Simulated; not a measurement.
Time series of an NVE run of LiF (rock salt), cell Li32F32, started from the crystal [in the run: it stayed crystalline; density 2.36 g/cm³, volume +11 % from the start crystal's]. The numbers are results of PBE (plane waves, PAW), not measurements. Free energies are counted from the first row's. On the run's last frame a denser k-mesh moved the forces by 0.003 eV/Å rms, the static pressure by -0.09 GPa and the free energy by -2 meV/atom, which is about how far such values are converged in k-points; the plane-wave cutoff (420 eV) was not varied.

| t (fs) | F − F0 (eV) | E_kin (eV) | P (GPa) | gap at the supercell's Γ (eV) |
|---|---|---|---|---|
| 0.0 | 0.000 | 4.178 | 0.93 | 7.52 |
| 58.5 | -0.071 | 4.250 | 0.26 | 7.38 |
| 117.0 | -0.416 | 4.595 | 0.31 | 7.52 |
| 175.5 | -0.093 | 4.271 | 0.35 | 7.18 |
| 234.0 | -0.682 | 4.859 | 0.04 | 7.20 |
| 292.5 | -0.242 | 4.420 | 0.09 | 7.46 |
| 351.0 | 0.099 | 4.080 | 0.16 | 7.27 |
| 409.5 | -0.137 | 4.316 | 0.22 | 7.18 |
| 468.0 | -0.009 | 4.187 | 0.45 | 7.07 |
| 526.5 | -0.281 | 4.460 | 0.13 | 7.50 |
| 585.0 | 0.380 | 3.799 | 0.69 | 7.14 |
| 643.5 | -0.407 | 4.585 | -0.07 | 7.27 |
| 702.0 | -0.916 | 5.092 | -0.64 | 7.41 |
| 760.5 | -0.420 | 4.597 | -0.03 | 7.35 |
| 819.0 | -0.371 | 4.548 | 0.15 | 7.45 |
| 877.5 | -0.149 | 4.327 | 0.17 | 7.37 |
| 936.0 | -0.400 | 4.578 | 0.17 | 7.46 |
| 994.5 | -0.276 | 4.453 | 0.06 | 7.22 |
| 1053.0 | -0.227 | 4.406 | 0.08 | 7.36 |
| 1111.5 | 0.069 | 4.110 | 0.01 | 7.31 |
| 1170.0 | -0.496 | 4.672 | -0.24 | 7.23 |
| 1228.5 | -0.607 | 4.784 | -0.19 | 7.47 |
| 1287.0 | -0.265 | 4.442 | 0.50 | 7.55 |
| 1345.5 | -0.266 | 4.443 | -0.10 | 7.49 |
| 1404.0 | 0.035 | 4.141 | 0.39 | 7.49 |
| 1462.5 | -0.766 | 4.944 | 0.03 | 7.68 |
| 1521.0 | -0.609 | 4.786 | 0.42 | 7.68 |
| 1579.5 | -0.580 | 4.758 | 0.47 | 7.43 |
| 1638.0 | -0.185 | 4.363 | 0.37 | 7.24 |
| 1696.5 | -0.801 | 4.978 | 0.11 | 7.51 |
| 1755.0 | -0.568 | 4.746 | 0.24 | 7.39 |
| 1813.5 | -0.627 | 4.806 | 0.04 | 7.48 |
| 1872.0 | -0.203 | 4.380 | 0.00 | 7.48 |
| 1930.5 | -0.462 | 4.638 | -0.39 | 7.46 |
| 1989.0 | -0.608 | 4.786 | -0.08 | 7.20 |
| 2047.5 | -0.341 | 4.519 | 0.22 | 7.33 |
| 2106.0 | 0.145 | 4.035 | 0.15 | 7.31 |
| 2164.5 | -0.204 | 4.382 | 0.29 | 7.07 |
| 2223.0 | -0.514 | 4.693 | 0.76 | 7.45 |
| 2281.5 | -0.404 | 4.582 | 0.50 | 7.16 |
| 2340.0 | -0.319 | 4.498 | 0.41 | 7.50 |
| 2398.5 | -0.143 | 4.321 | 0.25 | 7.59 |
| 2457.0 | -0.406 | 4.584 | -0.33 | 7.49 |
| 2515.5 | 0.150 | 4.031 | 0.46 | 7.27 |
| 2574.0 | -0.235 | 4.412 | 0.03 | 7.31 |
| 2632.5 | -0.599 | 4.777 | -0.19 | 7.47 |
| 2691.0 | -0.193 | 4.373 | 0.17 | 7.36 |
| 2749.5 | -0.342 | 4.522 | 0.26 | 7.33 |
| 2808.0 | -0.422 | 4.599 | 0.01 | 7.35 |
| 2866.5 | -0.045 | 4.225 | 0.96 | 7.31 |
| 2925.0 | -0.478 | 4.655 | 0.47 | 7.09 |
| 2983.5 | -0.717 | 4.893 | -0.43 | 7.53 |
| 3042.0 | -0.001 | 4.178 | 0.33 | 7.38 |
| 3100.5 | -0.641 | 4.818 | -0.43 | 7.61 |
| 3159.0 | -0.028 | 4.207 | 0.24 | 7.49 |
| 3217.5 | -0.459 | 4.637 | -0.34 | 7.40 |
| 3276.0 | -0.642 | 4.821 | -0.18 | 7.34 |
| 3334.5 | -0.648 | 4.826 | 0.08 | 7.54 |
| 3393.0 | 0.354 | 3.827 | 1.17 | 7.40 |
| 3451.5 | -0.030 | 4.209 | 0.07 | 7.50 |
| 3510.0 | -0.376 | 4.553 | 0.42 | 7.55 |
| 3568.5 | -0.337 | 4.515 | 0.53 | 7.38 |
| 3627.0 | -0.755 | 4.934 | 0.02 | 7.49 |
| 3685.5 | -0.115 | 4.293 | 0.93 | 7.64 |
| 3744.0 | -0.403 | 4.582 | 0.65 | 7.38 |
| 3802.5 | -0.267 | 4.447 | -0.07 | 7.17 |
| 3861.0 | -0.319 | 4.499 | -0.18 | 7.19 |
| 3919.5 | -0.431 | 4.610 | -0.50 | 7.46 |

### Question
Estimate the mean temperature and pressure of the run and judge its energy conservation.

### Answer
With 3N − 3 = 189 degrees of freedom, T = 2⟨E_kin⟩/((3N − 3)k_B) = 555 ± 1 K over all steps; mean pressure 0.15 ± 0.02 GPa; F + E_kin drifts by 0.01 meV/atom per ps, negligible against the kinetic energy. The gap at the supercell's Γ point averages 7.36 eV.
